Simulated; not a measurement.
LaBr3 (P6₃/m, No. 176), relaxed (plane waves) with several semilocal functionals. Each gives its own volume and its own bulk modulus:

```json
[
 {"level": "PBEsol-D3(BJ)", "V0 (Å³/atom)": "28.730", "bulk modulus (GPa)": "35.71", "ln V0": "3.3579", "ln B0": "3.5754"},
 {"level": "LDA", "V0 (Å³/atom)": "29.049", "bulk modulus (GPa)": "34.83", "ln V0": "3.3690", "ln B0": "3.5505"},
 {"level": "PBEsol", "V0 (Å³/atom)": "30.253", "bulk modulus (GPa)": "30.01", "ln V0": "3.4096", "ln B0": "3.4015"},
 {"level": "r²SCAN+rVV10", "V0 (Å³/atom)": "30.953", "bulk modulus (GPa)": "31.74", "ln V0": "3.4325", "ln B0": "3.4576"},
 {"level": "rVV10", "V0 (Å³/atom)": "31.633", "bulk modulus (GPa)": "30.91", "ln V0": "3.4542", "ln B0": "3.4311"},
 {"level": "r²SCAN", "V0 (Å³/atom)": "31.847", "bulk modulus (GPa)": "27.65", "ln V0": "3.4609", "ln B0": "3.3196"}
]
```

Q: Fit a straight line to ln B0 against ln V0. What does it predict for r²SCAN-D4, whose volume is 31.318 Å³/atom?

A: With x = ln V0 and y = ln B0: means 3.41402 and 3.45595; Σ(Δx Δy) = -0.01808, Σ(Δx²) = 0.009349, so the slope is -1.93. At x = 3.4442 the line gives y = 3.45595 + (-1.93) × (3.4442 − 3.41402) = 3.3977, or 29.90 GPa. The run with r²SCAN-D4 gives 30.03 GPa, +0.4 % from the line. The rows used scatter about it by up to 6.1 %, while the largest value lies 29 % above the smallest.

The program's density-functional and Hartree–Fock values are scalar-relativistic unless marked +SOC, with PAW data made under PBE.

The program is a quantum-chemistry and plane-wave code.
